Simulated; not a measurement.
Start from a 12-atom supercell of SiO2 in the rutile structure (space group P4_2/mnm, No. 136; a = 4.185 Å, c = 2.669 Å) at its relaxed geometry.

Calculations: Kohn–Sham DFT with the r2SCAN functional, run with PAW and 500 eV plane waves, without spin-orbit coupling.

Before the change:

The pressure is 0.0 GPa.

Modification: one O atom is replaced by Se, atoms relaxed at fixed cell, starting from a slightly rattled geometry.

Tabulated Pauling electronegativity and covalent radius: O 3.44, 0.66 Å; Se 2.55, 1.20 Å.

Task: Estimate the effect on the largest displacement of a host atom from its site in the perfect cell.

Result: The largest displacement of a host atom from its site in the perfect cell amounts to 0.24 Å.

Task: Estimate the effect on the shift of the substituted atom off its lattice site.

Result: The shift of the substituted atom off its lattice site comes out as 0.53 Å.

Task: What does the calculation give for the pressure after the change?

Result: The pressure goes from zero to 62.0 GPa.

The magnetic state is the one reached from the starting moments; the real material's order can differ, and small cells can't hold many antiferromagnetic ones. The cell is small, so the values are those of an ordered compound at a high defect concentration; dilute-limit values will differ. Starting moments died away, wholly or in part, for Se on a O site; another magnetic solution may exist. The defect cell is spin-polarised and ends with 0.0 μB.
